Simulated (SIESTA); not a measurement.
# Convergence study of the k-point mesh at a smearing width of 0.02 eV for Zn (P-3m1, 2 atoms in the cell)

```yaml
crystal:
  lattice:
    - [1.33665, -2.31515, 0.00000]
    - [1.33665, 2.31515, 0.00000]
    - [0.00000, 0.00000, 4.97475]
  atoms:
    - { symbol: Zn, position: [0.33333, 0.66667, 0.26005] }
    - { symbol: Zn, position: [0.66667, 0.33333, 0.75000] }
```

Computed with GGA PBE, numerical atomic orbitals TZP, PseudoDojo PBE standard norm-conserving potentials (rewritten from UPF to PSML) in SIESTA.

Base settings: XC.functional = GGA; XC.authors = PBE; potentials = PseudoDojo PBE standard; PAO.BasisSize = TZP; PAO.EnergyShift = 0.01 Ry; MeshCutoff = 300 Ry; kgrid.MonkhorstPack = 8 8 4; OccupationFunction = MP; OccupationMPOrder = 0; ElectronicTemperature = 100 meV.

In this ladder: ElectronicTemperature = 20 meV.

Only quantities that move along the ladder and can be compared are tabulated.

The starting cell has typed, rounded lattice constants, without a prior relaxation at this level. Its lattice was rescaled by up to half a per cent. One atom was moved a little off its site on purpose. Values carry the incompleteness of an atom-centred basis. In the base run, with a pressure of about -19 GPa the cell is away from its equilibrium volume at this level.

Steps (kgrid.MonkhorstPack): 5 5 3; 6 6 3; 7 7 4; 9 9 4; 11 11 5; 13 13 6; 15 15 7; 19 19 9; 23 23 11; 33 33 16.

Question: What is the coarsest kgrid.MonkhorstPack that holds the forces within 0.02 eV/Å of the last step, with all finer ones?

Answer: 7 7 4; the step before is off by 0.064 eV/Å.

Question: What is the coarsest kgrid.MonkhorstPack that holds the free energy within 5 meV/atom of the last step, with all finer ones?

Answer: 15 15 7; the step before is off by 8.1 meV/atom.

Question: What is the coarsest kgrid.MonkhorstPack that holds the pressure within 0.5 GPa of the last step, with all finer ones?

Answer: 6 6 3; the step before is off by 1.0 GPa.

| kgrid.MonkhorstPack | free energy less the last step's (meV/atom) | pressure (GPa) | largest difference of a force vector from the last step's (eV/Å) |
|---|---|---|---|
| 5 5 3 | 11.65 | -18.44 | 0.067 |
| 6 6 3 | 13.23 | -19.24 | 0.064 |
| 7 7 4 | -31.35 | -19.60 | 0.010 |
| 9 9 4 | 25.22 | -19.66 | 0.015 |
| 11 11 5 | 10.35 | -19.27 | 0.004 |
| 13 13 6 | -8.09 | -19.49 | 0.004 |
| 15 15 7 | -2.27 | -19.53 | 0.013 |
| 19 19 9 | 0.86 | -19.34 | 0.002 |
| 23 23 11 | 1.55 | -19.40 | 0.004 |
| 33 33 16 | 0.00 | -19.45 | 0.000 |
